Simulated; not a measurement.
Starting structure for SiH3 on the (100) surface of germanium (p(2x2) alternately buckled dimers; a constructed slab, bottom: dihydride, held), one in a cell of 66 Å², started at the site 'top Ge #2'.

```yaml
crystal:
  lattice:
    - [8.14587, 0.00000, 0.00000]
    - [0.00000, 8.14587, 0.00000]
    - [0.00000, 0.00000, 30.50000]
  atoms:
    - { symbol: Ge, position: [0.25000, 0.00000, 0.34812] }
    - { symbol: Ge, position: [0.75000, 0.00000, 0.34812] }
    - { symbol: Ge, position: [0.25000, 0.50000, 0.34812] }
    - { symbol: Ge, position: [0.75000, 0.50000, 0.34812] }
    - { symbol: Ge, position: [0.25000, 0.25000, 0.39534] }
    - { symbol: Ge, position: [0.75000, 0.25000, 0.39534] }
    - { symbol: Ge, position: [0.25000, 0.75000, 0.39534] }
    - { symbol: Ge, position: [0.75000, 0.75000, 0.39534] }
    - { symbol: Ge, position: [0.99798, 0.25025, 0.44210] }
    - { symbol: Ge, position: [0.50202, 0.24975, 0.44210] }
    - { symbol: Ge, position: [0.99798, 0.74975, 0.44210] }
    - { symbol: Ge, position: [0.50202, 0.75025, 0.44210] }
    - { symbol: Ge, position: [0.99146, 0.00000, 0.48903] }
    - { symbol: Ge, position: [0.50156, 0.00000, 0.48925] }
    - { symbol: Ge, position: [0.99844, 0.50000, 0.48925] }
    - { symbol: Ge, position: [0.50854, 0.50000, 0.48903] }
    - { symbol: Ge, position: [0.24535, 0.00000, 0.53298] }
    - { symbol: Ge, position: [0.74599, 0.00000, 0.53930] }
    - { symbol: Ge, position: [0.25465, 0.50000, 0.53298] }
    - { symbol: Ge, position: [0.75401, 0.50000, 0.53930] }
    - { symbol: Ge, position: [0.25000, 0.25000, 0.57925] }
    - { symbol: Ge, position: [0.75000, 0.25000, 0.58772] }
    - { symbol: Ge, position: [0.25000, 0.75000, 0.57925] }
    - { symbol: Ge, position: [0.75000, 0.75000, 0.58772] }
    - { symbol: Ge, position: [0.01083, 0.23375, 0.63209] }
    - { symbol: Ge, position: [0.48917, 0.26625, 0.63209] }
    - { symbol: Ge, position: [0.01083, 0.76625, 0.63209] }
    - { symbol: Ge, position: [0.48917, 0.73375, 0.63209] }
    - { symbol: Ge, position: [0.07854, 0.00000, 0.68573] }
    - { symbol: Ge, position: [0.37519, 0.00000, 0.65713] }
    - { symbol: Ge, position: [0.12481, 0.50000, 0.65713] }
    - { symbol: Ge, position: [0.42146, 0.50000, 0.68573] }
    - { symbol: H, position: [0.39806, 0.00000, 0.31517] }
    - { symbol: H, position: [0.10194, 0.00000, 0.31517] }
    - { symbol: H, position: [0.89806, 0.00000, 0.31517] }
    - { symbol: H, position: [0.60194, 0.00000, 0.31517] }
    - { symbol: H, position: [0.39806, 0.50000, 0.31517] }
    - { symbol: H, position: [0.10194, 0.50000, 0.31517] }
    - { symbol: H, position: [0.89806, 0.50000, 0.31517] }
    - { symbol: H, position: [0.60194, 0.50000, 0.31517] }
    - { symbol: Si, position: [0.37519, 0.00000, 0.73425] }
    - { symbol: H, position: [0.54705, 0.00000, 0.75064] }
    - { symbol: H, position: [0.28925, 0.14884, 0.75064] }
    - { symbol: H, position: [0.28925, 0.85116, 0.75064] }
```

Method: PBE (plane waves to 420 eV, PAW).

Set-up: 44 atoms, 11.3 Å thick at the start with caps and adatoms under the adsorbate (thin: gaps and levels are the slab's own); mesh 3x3x1; 0.01 eV smearing; dipole correction on; 24 atoms held, the rest relaxed; held to the start's symmetry, so lower structures may exist; spin-polarised, no spin-orbit, no U, no dispersion correction. Held atoms (counted from 1): 1, 2, 3, 4, 5, 6, 7, 8, 9, 10, 11, 12, 13, 14, 15, 16, 33, 34, 35, 36, 37, 38, 39, 40.

Which atoms move most when this structure relaxes, how far, and what energy is gained?

the energy falls by 0.75 eV. The run ends with a moment of 1.0 μB a cell, a value that depends on the mesh. At the end it is bonded to Ge. In PBE it is, or lies within 0.03 eV of, the lowest of the starts that converged. Moves over a fifth of the largest (Å, atoms counted from 1):

```
atom    Δx    Δy     Δz
----  ----  ----  -----
H43   1.38  0.00   0.58
H44   1.38  0.00   0.58
H42   1.26  0.00  -0.13
Si41  1.16  0.00   0.36
Ge30  0.37  0.00   0.44
Ge29  0.21  0.00  -0.31
```

Path of the relaxation:

```json
[
 {"step": "1", "E − E_final (eV)": "0.747", "largest force component (eV/Å)": "0.656"},
 {"step": "3", "E − E_final (eV)": "0.268", "largest force component (eV/Å)": "0.244"},
 {"step": "5", "E − E_final (eV)": "0.106", "largest force component (eV/Å)": "0.191"},
 {"step": "7", "E − E_final (eV)": "0.045", "largest force component (eV/Å)": "0.114"},
 {"step": "8", "E − E_final (eV)": "0.018", "largest force component (eV/Å)": "0.180"},
 {"step": "10", "E − E_final (eV)": "0.008", "largest force component (eV/Å)": "0.196"},
 {"step": "13", "E − E_final (eV)": "0.001", "largest force component (eV/Å)": "0.024"},
 {"step": "15", "E − E_final (eV)": "0.000", "largest force component (eV/Å)": "0.008"}
]
```
